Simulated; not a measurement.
**A computed series for BN: response to strain**

The reference is BN in the wurtzite structure (space group P6_3mc, No. 186; a = 2.5232 Å, c = 4.1751 Å). Axes: x lies along a and z along c of the hexagonal cell.

Strains are applied to the cell and any free atomic positions relax; under biaxial strain the out-of-plane vector relaxes too.

All numbers come from LDA (PAW; 420 eV plane waves; no SOC).

```tsv
variant	smallest direct gap	electron mass	ratio −ε⊥/ε∥
base	8.29 eV	0.30 mₑ along c, 0.50 mₑ across (at K)	–
biaxial strain +0.60 %, plane normal [001], relaxed out of plane	?	?	–
biaxial strain +1.20 %, plane normal [001], relaxed out of plane	8.11 eV	0.30 mₑ out of plane, 0.51 mₑ in plane (at K)	0.12
biaxial strain +1.80 %, plane normal [001], relaxed out of plane	8.01 eV	0.30 mₑ out of plane, 0.51 mₑ in plane (at K)	0.12
biaxial strain +2.40 %, plane normal [001], relaxed out of plane	7.91 eV	0.30 mₑ out of plane, 0.52 mₑ in plane (at K)	0.12
biaxial strain +3.00 %, plane normal [001], relaxed out of plane	7.80 eV	0.30 mₑ out of plane, 0.52 mₑ in plane (at K)	0.11
```

Complete the table.


- biaxial strain +0.60 %, plane normal [001], relaxed out of plane, smallest direct gap: 8.20 eV
- biaxial strain +0.60 %, plane normal [001], relaxed out of plane, electron mass: 0.30 mₑ out of plane, 0.50 mₑ in plane (at K)

Effective masses come from finite differences of ±0.01 Å⁻¹. No phonon test of stability was made.
